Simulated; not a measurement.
Point defect Si on the Zn site (Si_Zn) in zinc-blende ZnS

Level of theory: PBE, PAW (plane waves to 420 eV). Cell: 64 sites, 2×2×2 repeats of a cell of 8 atoms; final energies on a 2×2×2 shifted mesh. Site at the start: the Zn site. Finite-size correction: monopole term and site-potential alignment. Dielectric constants: PBE linear response of the host. Host gap at this level: 2.01 eV. Finite-size and sampling errors can reach tenths of an eV here. PBE underestimates the host's gap, which shifts levels and can delocalise carriers. Spin–orbit coupling is left out. Each state is the lowest found from its start.

Formation energies E_f are given with the Fermi level at the valence-band maximum. Chemical conditions: S-rich (Δμ(Zn) = -1.65 eV, Δμ(Si) = -2.07 eV, bounded by SiS2 (Ibam); only phases computed here count, gases as isolated molecules at 0 K). Reference phases: Si: silicon, Zn: hcp Zn.

Charges with a result: +2, +1, 0, −1. Others weren't obtained, and one of them could lie lower, also by skipping a charge.

```json
[
 {"charge": "+2", "moment (μB)": "not spin-polarised", "largest move off a lattice site (Å)": "0.17", "image correction with alignment (eV)": "0.68", "E_f, S-rich (eV)": "0.08"},
 {"charge": "+1", "moment (μB)": "1.0", "largest move off a lattice site (Å)": "0.05", "image correction with alignment (eV)": "0.18", "E_f, S-rich (eV)": "1.83"},
 {"charge": "0", "moment (μB)": "not spin-polarised", "largest move off a lattice site (Å)": "0.17", "image correction with alignment (eV)": "0.00", "E_f, S-rich (eV)": "3.40"},
 {"charge": "−1*", "moment (μB)": "quenched", "largest move off a lattice site (Å)": "0.19", "image correction with alignment (eV)": "–", "E_f, S-rich (eV)": "–"}
]
```

* At this level the carrier isn't localised at the defect: at charge −1 electrons occupy the conduction band. Such a state is shallow or no state of the defect, and this cell gives it no level.

Starting moments that weren't kept: charge −1 began with 1 μB and ended with 0.0.

Transition levels above the valence-band maximum: ε(+2/+1) = 1.75 eV; ε(+1/0) = 1.57 eV. On the lower envelope of the bound states, inside the gap: (+2/0) at 1.66 eV; the others aren't thermodynamic.
